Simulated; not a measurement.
# CdF2, response to strain

Base system: CdF₂ in the fluorite structure (space group Fm-3m, No. 225).

```
CdF2
1.0
    0.00000     2.69198     2.69198
    2.69198     0.00000     2.69198
    2.69198     2.69198     0.00000
Cd F
1 2
Direct
  0.00000   0.00000   0.00000
  0.25000   0.25000   0.25000
  0.75000   0.75000   0.75000
```

Cartesian axes are those of the cell as printed.

Strains are applied to the cell and any free atomic positions relax.

Level of theory: PBEsol, PAW, 420 eV (spin-orbit coupling left out).

Notes on the quantities. pressure: mean of the normal stresses, compression positive; energy relative to the base: free energy F.

| variant | smallest direct gap | pressure | shortest interatomic distance | energy relative to the base | band gap |
|---|---|---|---|---|---|
| base | 3.43 eV | 0.00 GPa | 233.1 pm | 0 meV/atom | 2.94 eV |
| tensor shear ε_xy = +0.86 % | 3.40 eV | 0.02 GPa | 232.1 pm | +0.2 meV/atom | 2.95 eV |
| tensor shear ε_xy = +1.14 % | ___ | 0.04 GPa | ___ | ___ | 2.95 eV |
| tensor shear ε_xy = +1.71 % | 3.37 eV | 0.09 GPa | 231.0 pm | +0.9 meV/atom | 2.95 eV |
| tensor shear ε_xy = +0.57 % | 3.41 eV | 0.01 GPa | 232.4 pm | +0.1 meV/atom | 2.94 eV |
| tensor shear ε_xy = +2.00 % | 3.36 eV | 0.12 GPa | 230.7 pm | +1.3 meV/atom | 2.95 eV |
| tensor shear ε_xy = +1.43 % | 3.38 eV | 0.06 GPa | 231.4 pm | +0.6 meV/atom | 2.95 eV |

What belongs in the blanks?


- tensor shear ε_xy = +1.14 %, smallest direct gap: 3.39 eV
- tensor shear ε_xy = +1.14 %, shortest interatomic distance: 231.7 pm
- tensor shear ε_xy = +1.14 %, energy relative to the base: +0.4 meV/atom

Whether these cells are dynamically stable was not tested.
